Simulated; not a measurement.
# Input and output of a self-consistent single point for AlB2 (P6/mmm, 3 atoms in the cell) (unnamed code)

Method of the run: PBEsol, default PAW files made with PBE (plane waves; the unnamed code).

This input was run:

Unnamed-code input:
```yaml
crystal:
  lattice:
    - [1.500485, -2.598916, 0.000000]
    - [1.500485, 2.598916, 0.000000]
    - [0.000000, 0.000000, 3.250220]
  atoms:
    - { symbol: Al, position_ang: [0.000000, 0.000000, 0.000000] }
    - { symbol: B, position_ang: [1.500485, 0.866305, 1.625110] }
    - { symbol: B, position_ang: [1.500485, -0.866305, 1.625110] }
basis:
  ecutwfc: 30.9 Ry
kpoints:
  mp_grid:
    grid: [13, 13, 10]
hamiltonian:
  xc: pbesol
  pseudopotentials:
    kind: paw
scf:
  occupations:
    method: gaussian
    width: 0.0073 Ry
output:
  forces: true
  eigenvalues: true
  stress: true
```

Output (repeated stretches shortened):

```
WARN dft: RAYON_NUM_THREADS=1 ignored (pool sized by the plan → 1); use --threads N
Pseudopotentials: kind: paw
Pseudopotential: Al, paw, valence charge 3
Pseudopotential: B, paw, valence charge 3
Crystal: 3 atoms, lattice volume = 25.349 Å³
Basis set: ecut = 420.4159175005146 eV, 491 PW (Γ), exchange–correlation on 48×48×48 points (8 copies of the dense FFT grid, shifted against one another)
Bands: 9, of which v1, the nominal top of the filled ones, is band 5 counted from 1 (4 counted from 0)
Symmetry: 24 space group operations
Space group: P6/mmm (ITA 191), of the structure as read, at distance tolerance 2.9e-5 Å
k-points: 126 of 1690
PAW frozen core: Al, regenerated for the run's functional, and the local potential with it
PAW frozen core: B, regenerated for the run's functional, and the local potential with it
Initial density: superposition of atomic densities (neutral atoms: chi_scale 0, normalization atom), corrected by the library's trained network
Initial wavefunctions: pseudopotential atomic-orbital guess
Eigensolver: davidson
Functional: x = pbesol(κ = 0.804, μ = 0.12345679012345678), c = pbesol(β = 0.046)
SCF iter   1: F=—  HF=-830.086048 eV  |F-HF|=—  |Δ(HF+E_count)|=         —  Δρ=2.15e-3  dr2=1.29e-3  ethr=1.77e-3  ⟨swp⟩=5.2  Hψ=7681  notcnv=0
all-band conjugate gradients solve this SCF's bands
preconditioner: auto → none
SCF iter   2: F=—  HF=-830.085941 eV  |F-HF|=—  |Δ(HF+E_count)|=   1.07e-4  Δρ=1.27e-3  dr2=4.97e-4  ethr=1.44e-5  ⟨swp⟩=1.4  Hψ=2268  notcnv=0
SCF iter   3: F=—  HF=-830.085813 eV  |F-HF|=—  |Δ(HF+E_count)|=   1.28e-4  Δρ=8.55e-5  dr2=1.34e-6  ethr=5.52e-6  ⟨swp⟩=2.5  Hψ=1510  notcnv=0
SCF iter   4: F=—  HF=-830.085816 eV  |F-HF|=—  |Δ(HF+E_count)|=   2.36e-6  Δρ=2.62e-5  dr2=1.03e-7  ethr=1.49e-8  ⟨swp⟩=2.4  Hψ=1636  notcnv=0
iter 5 did not close the SCF: its close was put off for the readings that it lacked (scf_convergence_deferred on its scf_iter line)
SCF iter   5: F=-830.085816 eV  HF=-830.085816 eV  |F-HF|=3.10e-9  |Δ(HF+E_count)|=   2.11e-8  Δρ=9.76e-6  dr2=4.42e-9  ethr=1.14e-9  ⟨swp⟩=2.4  Hψ=1591  notcnv=0
SCF iter   6: F=-830.085816 eV  HF=-830.085816 eV  |F-HF|=2.63e-10  |Δ(HF+E_count)|=   3.29e-9  Δρ=2.94e-6  dr2=3.98e-10  ethr=4.91e-11  ⟨swp⟩=3.4  Hψ=4885  notcnv=0
SCF 1 converged in 6 iterations: F = -830.085816 eV  dr2 = 3.98e-10
SCF converged after 6 iterations
Free energy (F): -830.085816 eV
Harris-Foulkes:  -830.085816 eV  (|F-HF|=2.63e-10)
Internal energy: -830.082412 eV  (E = F + TS)
E sigma→0 (E₀):  -830.084114 eV
Entropy (-TS):   -0.003403 eV (-1.134 meV/atom)
Fermi energy:    11.894262 eV
--- Per-component energies (eV) ---
  E_band       = 44.529751
  E_kinetic    = 127.618565
  E_local      = -30.305639  (includes V_loc(G=0)·N_el)
  E_nonlocal   = 31.695279
  E_hartree    = 16.762212
  E_xc         = -106.212213
  E_vxc        = -109.103924  (∫ρ·V_xc dr)
  E_paw        = -605.548428  (= ΣΔE_a)
  E_vpaw       = -8.898932  (= ΣTr[D̂ρ^β])
  E_aug_tail   = -0.000010  (compensation charges beyond the density's cutoff)
  E_ewald      = -264.140739
  E_core_change = 0.048561  (= ΣΔE_core)
  E_smearing   = -0.003403  (= −TS)
  E_closure    = 0.000000  (closes the sum)
  Σ components = -830.085816   (vs F -830.085816, Δ=0.00e0)
--- Forces (eV/Å), atoms counted from 1 ---
  atom   1  Al     0.00000000     0.00000000     0.00000000
   [... zero for the other atoms too ...]
  max |Σ_I F_I| component: 9.25e-18 eV/Å
--- Stress (GPa, compression-positive) ---
       -0.444763      -0.000000       0.000000
        0.000000      -0.444763       0.000000
        0.000000       0.000000       1.985448
  P = ⅓ Tr σ = 0.3653 GPa (3.653 kbar)
  The stress holds the Pulay correction. Without it, at fixed plane waves, as pw.x and ABINIT print it: P = 0.1372 GPa
--- Band table (eV; the first three rows and the last of 126) ---
  k-point 0: bands = ["-3.9681", "6.7242", "10.2481", "10.2481", "11.3116", "15.2037", "15.2037", "18.8187", "20.9688"]
  k-point 1: bands = ["-3.8513", "5.7914", "10.3052", "10.3052", "12.4687", "15.2845", "15.2845", "18.7577", "21.0695"]
  k-point 2: bands = ["-3.5062", "4.1189", "10.4610", "10.4610", "14.8035", "15.5144", "15.5144", "18.6091", "21.3257"]
  k-point 125: bands = ["2.7984", "3.9167", "4.0950", "5.9928", "7.1782", "10.4606", "20.4682", "22.4313", "23.8361"]
```

The run converged in 6 iterations.

The starting cell has typed, rounded lattice constants, without a prior relaxation at this level. Its lattice was rescaled by up to half a per cent. The unnamed code's pressure includes its estimate of the finite-basis (Pulay) stress.
